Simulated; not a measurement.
```xyz
20
Lattice="2.5955 -4.4952 0.0002 2.5957 1.4983 4.6500 -5.1900 -2.9964 4.6490" Properties=species:S:1:pos:R:3 pbc="T T T"
Li    -2.5970    -1.5039     5.3819
Li     2.5985    -1.4914     5.4141
Li    -0.0027    -0.0020     3.1052
Li     0.0036    -2.9946     7.7445
Ta     0.0204     0.0039     0.0588
Ta    -0.0204    -2.9999     4.6945
Nb    -2.5957    -1.4986     2.3459
Ta     2.5953    -1.4985     2.3984
O     -0.6415    -4.5360     3.7557
O      1.9666    -0.0444     3.7611
O     -1.0157    -1.6698     3.7611
O     -1.0157    -4.6785     8.4041
O     -3.5326    -2.7783     3.7598
O      1.6488    -2.7750     3.7567
O      0.9490    -4.2789     6.0766
O      0.9436    -1.2699     1.4358
O      0.6394    -1.5387     6.0825
O     -1.9689    -6.0355     6.0788
O      1.0097    -4.6741     1.4287
O     -1.5687    -3.1796     6.0839
```

The mixing enthalpy is taken against the end members in the LiNbO3 type (R3c, the room-temperature form of both LiNbO3 and LiTaO3), relaxed in the same cell and mesh.

Values marked by level come from PBE (plane waves to 420 eV, PAW); PBE with spin-orbit coupling (plane waves to 420 eV, PAW); HSE06 (plane waves to 420 eV, PAW). Geometries and values that name no level are of the first. Values not marked SOC have no spin–orbit coupling; the runs are not spin-polarised; PBE gaps are too small against experiment. Its k-point mesh 4×4×3, Fermi–Dirac width 0.01 eV. HSE06 ran on meshes of its own (3×3×2); its edges and gaps are taken over the mesh and over extra points off it, mostly where PBE has its edges.

Task: Give the composition and order of this alloy cell, and its volume, bond lengths, mixing enthalpy and gap.

Result: A 20-atom cell of Li(Nb,Ta)O3 started in the LiNbO3 type structure, site fractions Nb 0.250, Ta 0.750, short-range order -0.33 in the first shell of the mixed sites (0 is random, a negative value favours unlike neighbours), space group P1 at the end.
The volume per atom is 10.85 Å³. The Li–O bonds is 2.183 Å on average, from 2.059 to 2.313 (24) and the distance between neighbouring Li and Ta cations (not a bond) comes out as 3.212 Å on average, from 3.016 to 3.429 (21). The O–Ta bonds is 2.009 Å on average, from 1.904 to 2.121 (18). The distance between neighbouring Li and Nb cations (not a bond) is 3.213 Å on average, from 3.036 to 3.407 (7), the mixing enthalpy per site of the mixed sublattice is 5 meV and the departure of the mean lattice parameter from Vegard's line comes out as under 0.15 %, inside the noise of the relaxations. The PBE gap over the mesh and listed points off it comes out as 3.60 eV and the HSE06 gap (3×3×2 mesh) is 5.05 eV. The PBE+SOC gap over the mesh and listed points off it is 3.58 eV.
